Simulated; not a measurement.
# A computed series for TlBiS2: response to strain

Take TlBiS2 (space group R-3m, No. 166; a = 4.0853 Å, c = 21.6959 Å (hexagonal axes)) as the base. Axes: x lies along a and z along c of the hexagonal cell.

Strains are applied to the cell and any free atomic positions relax.

Method: PBEsol, PAW, cutoff 420 eV, no SOC.

Notes on the quantities. pressure: mean of the normal stresses, compression positive; energy relative to the base: free energy F.

```json
[
 {"variant": "base", "band gap": "0.15 eV", "pressure": "0.0 GPa", "energy relative to the base": "0 meV/atom", "volume per atom": "26.13 Å³"},
 {"variant": "uniaxial strain ε_xx = −3.00 %", "band gap": "zero", "pressure": "1.6 GPa", "energy relative to the base": "+6.7 meV/atom", "volume per atom": "25.35 Å³"},
 {"variant": "uniaxial strain ε_xx = −2.40 %", "band gap": "0.07 eV", "pressure": "1.27 GPa", "energy relative to the base": "+4.2 meV/atom", "volume per atom": "25.51 Å³"},
 {"variant": "uniaxial strain ε_xx = −1.80 %", "band gap": "0.12 eV", "pressure": "0.94 GPa", "energy relative to the base": "+2.4 meV/atom", "volume per atom": "25.66 Å³"},
 {"variant": "uniaxial strain ε_xx = −1.20 %", "band gap": "0.13 eV", "pressure": "0.61 GPa", "energy relative to the base": "+1.0 meV/atom", "volume per atom": "25.82 Å³"},
 {"variant": "uniaxial strain ε_xx = −0.60 %", "band gap": "?", "pressure": "?", "energy relative to the base": "+0.3 meV/atom", "volume per atom": "25.98 Å³"}
]
```

Question: Some entries are withheld; estimate them.

Answer: 
- uniaxial strain ε_xx = −0.60 %, band gap: 0.14 eV
- uniaxial strain ε_xx = −0.60 %, pressure: 0.30 GPa

With Bi and Tl present, leaving out spin-orbit coupling can change the band edges. Stability against distortions was not tested. The final runs are not spin-polarised. Gaps under 0.05 eV, about the width of the smearing, are given as zero. The zero or small gap of TlBiS2 can change with the level of theory.
